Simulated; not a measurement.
Consider Ge in the diamond structure (space group Fd-3m, No. 227; a = 5.6762 Å).

Perturbation: every Ge is replaced by Si, then cell and atoms are relaxed.

Levels (PAW): PBEsol (420 eV, no spin-orbit coupling); HSE06 (420 eV, scalar-relativistic without spin-orbit coupling).

The geometry is relaxed with PBEsol.

| Item | Result |
|---|---|
| PBEsol lowest conduction level above the VBM at special points | X 0.60 eV; K 1.10 eV; U 1.10 eV; Γ 2.52 eV |

With HSE06 at the same geometry, the lowest conduction level above the VBM at special points goes from X 0.60 eV; K 1.10 eV; U 1.10 eV; Γ 2.52 eV to X 1.28 eV; K 1.81 eV; U 1.81 eV; Γ 3.31 eV.

Single points use the geometry relaxed with PBEsol. HSE06 gaps are upper bounds (no full band path). The levels and masses belong to the bands next to the band gap. No phonon test of stability was made.
